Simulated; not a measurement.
Input and output of a self-consistent single point for the (110) slab of V (cut from a parent of space group no. 229; 5 atoms in the cell) (unnamed code)

Computed with PBE (plane waves, PAW; the unnamed code).

Input:

Unnamed-code input:
```yaml
crystal:
  lattice:
    - [2.610937, 0.000000, 0.000000]
    - [-3.481249, 2.461615, 0.000000]
    - [0.000000, 0.000000, 22.527304]
  atoms:
    - { symbol: V, position: [0.000000, 0.750000, 0.310734] }
    - { symbol: V, position: [0.000000, 0.250000, 0.405366] }
    - { symbol: V, position: [0.000000, 0.750000, 0.499998] }
    - { symbol: V, position: [1.000000, 0.250000, 0.594634] }
    - { symbol: V, position: [0.000000, 0.750000, 0.689266] }
basis:
  ecutwfc: 420.0
kpoints:
  mp_grid:
    grid: [12, 12, 1]
hamiltonian:
  xc: pbe
  pseudopotentials:
    kind: paw
scf:
  occupations:
    method: gaussian
    width: 0.1
output:
  forces: true
  eigenvalues: true
  stress: true
```

The program printed (abridged):

```
WARN the atoms were moved onto the symmetric positions of the space group found under crystal.symmetry.tolerance 1.0e-5 (fractional …
WARN dft: RAYON_NUM_THREADS=1 ignored (pool sized by the plan → 1); use --threads N
Pseudopotentials: kind: paw
Pseudopotential: V, paw, valence charge 13
Crystal: 5 atoms, lattice volume = 144.786 Å³
Basis set: ecut = 420 eV, 2797 PW (Γ), exchange–correlation on 36×60×320 points (8 copies of the dense FFT grid, shifted against one another)
Bands: 39, of which v1, the nominal top of the filled ones, is band 33 counted from 1 (32 counted from 0)
Symmetry: 8 space group operations
Space group: Cmmm (ITA 65), of the structure as read, at distance tolerance 5.3e-5 Å
k-points: 43 of 144
Initial density: superposition of atomic densities (neutral atoms: chi_scale 0, normalization atom), corrected by the library's trained network
Initial wavefunctions: pseudopotential atomic-orbital guess
Eigensolver: davidson
Functional: x = pbe(κ = 0.804, μ = 0.2195149727645171), c = pbe(β = 0.06672455060314922)
SCF iter   1: F=—  HF=-14560.080944 eV  |F-HF|=—  |Δ(HF+E_count)|=         —  Δρ=1.44e-2  dr2=1.83e0  ethr=1.77e-3  ⟨swp⟩=7.8  Hψ=7255  notcnv=0
all-band conjugate gradients solve this SCF's bands
preconditioner: auto → LDOS
SCF iter   2: F=—  HF=-14560.041144 eV  |F-HF|=—  |Δ(HF+E_count)|=   3.98e-2  Δρ=5.97e-3  dr2=2.45e-1  ethr=1.77e-3  ⟨swp⟩=2.4  Hψ=2254  notcnv=0  defer=37
SCF iter   3: F=—  HF=-14560.030680 eV  |F-HF|=—  |Δ(HF+E_count)|=   1.05e-2  Δρ=1.64e-3  dr2=6.22e-3  ethr=3.77e-4  ⟨swp⟩=2.0  Hψ=2214  notcnv=0  defer=41
SCF iter   4: F=—  HF=-14560.029663 eV  |F-HF|=—  |Δ(HF+E_count)|=   1.02e-3  Δρ=5.36e-4  dr2=5.12e-4  ethr=9.56e-6  ⟨swp⟩=2.8  Hψ=2867  notcnv=0  defer=41
SCF iter   5: F=—  HF=-14560.029723 eV  |F-HF|=—  |Δ(HF+E_count)|=   5.96e-5  Δρ=1.76e-4  dr2=1.36e-4  ethr=7.88e-7  ⟨swp⟩=2.1  Hψ=2156  notcnv=0  defer=41
SCF iter   6: F=—  HF=-14560.029735 eV  |F-HF|=—  |Δ(HF+E_count)|=   1.20e-5  Δρ=4.76e-5  dr2=5.63e-6  ethr=2.10e-7  ⟨swp⟩=1.7  Hψ=1785  notcnv=0  defer=41
SCF iter   7: F=—  HF=-14560.029843 eV  |F-HF|=—  |Δ(HF+E_count)|=   1.08e-4  Δρ=2.75e-5  dr2=2.35e-6  ethr=8.67e-9  ⟨swp⟩=2.7  Hψ=2766  notcnv=0  defer=28
SCF iter   8: F=—  HF=-14560.029843 eV  |F-HF|=—  |Δ(HF+E_count)|=   1.13e-7  Δρ=1.37e-5  dr2=5.81e-7  ethr=3.61e-9  ⟨swp⟩=2.1  Hψ=1994  notcnv=0  defer=28
SCF iter   9: F=-14560.029843 eV  HF=-14560.029843 eV  |F-HF|=4.60e-10  |Δ(HF+E_count)|=   1.90e-8  Δρ=1.86e-6  dr2=1.66e-8  ethr=1.54e-10  ⟨swp⟩=9.8  Hψ=7419  notcnv=0
SCF 1 converged in 9 iterations: F = -14560.029843 eV  dr2 = 1.66e-8
SCF converged after 9 iterations
Free energy (F): -14560.029843 eV
Harris-Foulkes:  -14560.029843 eV  (|F-HF|=4.60e-10)
Internal energy: -14559.984285 eV  (E = F + TS)
E sigma→0 (E₀):  -14560.007064 eV
Entropy (-TS):   -0.045558 eV (-9.112 meV/atom)
Fermi energy:    5.340883 eV
--- Per-component energies (eV) ---
  E_band       = -1452.648286
  E_kinetic    = 1674.309315
  E_local      = -68046.816385  (includes V_loc(G=0)·N_el)
  E_nonlocal   = -225.199425
  E_hartree    = 33478.002428
  E_xc         = -648.211186
  E_vxc        = -821.374028  (∫ρ·V_xc dr)
  E_paw        = -5564.120753  (= ΣΔE_a)
  E_vpaw       = -989.604599  (= ΣTr[D̂ρ^β])
  E_aug_tail   = 0.001316  (compensation charges beyond the density's cutoff)
  E_ewald      = 24772.050405
  E_smearing   = -0.045558  (= −TS)
  E_closure    = 0.000000  (closes the sum)
  Σ components = -14560.029843   (vs F -14560.029843, Δ=0.00e0)
--- Forces (eV/Å), atoms counted from 1 ---
  atom   1  V     -0.00000000     0.00000000     0.54955593
  atom   2  V      0.00000000     0.00000000    -0.30417507
  atom   3  V      0.00000000     0.00000000     0.00000000
  atom   4  V      0.00000000     0.00000000     0.30417507
  atom   5  V     -0.00000000     0.00000000    -0.54955593
  max |Σ_I F_I| component: 1.11e-16 eV/Å
--- Stress (GPa, compression-positive) ---
       -4.946520       0.674026       0.000000
        0.674026      -4.469912       0.000000
        0.000000       0.000000      -3.750674
  P = ⅓ Tr σ = -4.3890 GPa (-43.890 kbar)
  The stress holds the Pulay correction. Without it, at fixed plane waves, as pw.x and ABINIT print it: P = -4.4257 GPa
--- Band table (eV; the first three rows and the last of 43) ---
  k-point 0: bands = ["-58.5158", "-58.5146", "-58.3710", "-58.3218", "-58.2413", "-32.6008", "-32.5301", "-32.3046", "-32.0673", "-32.0632", "-32.0561", "-31.9225", "-31.8945", "-31.8945", "-31.8380", "-31.8229", "-31.7656", "-31.7655", "-31.7440", [...]
  k-point 1: bands = ["-58.5088", "-58.5078", "-58.3635", "-58.3164", "-58.2374", "-32.5858", "-32.5227", "-32.3101", "-32.1126", "-32.0811", "-32.0476", "-31.9335", "-31.9178", "-31.9145", "-31.8783", "-31.8053", "-31.7931", "-31.7840", "-31.7612", [...]
  k-point 2: bands = ["-58.4896", "-58.4889", "-58.3424", "-58.3015", "-58.2273", "-32.5445", "-32.5045", "-32.3337", "-32.2064", "-32.1517", "-32.0850", "-31.9956", "-31.9694", "-31.9434", "-31.9401", "-31.8689", "-31.8313", "-31.8009", "-31.7852", [...]
  k-point 42: bands = ["-58.3525", "-58.3522", "-58.2012", "-58.1713", "-58.1056", "-32.6487", "-32.6418", "-32.5220", "-32.4534", "-32.3711", "-32.3697", "-32.3638", "-32.3454", "-32.3408", "-32.2238", "-32.1582", "-32.1232", "-32.0167", [...]
```

The run converged in 9 iterations.

The starting cell has typed, rounded lattice constants, without a prior relaxation at this level. The slab is cut from that crystal, and its faces are unrelaxed. Its lattice was rescaled by up to half a per cent. Spin polarisation is off.
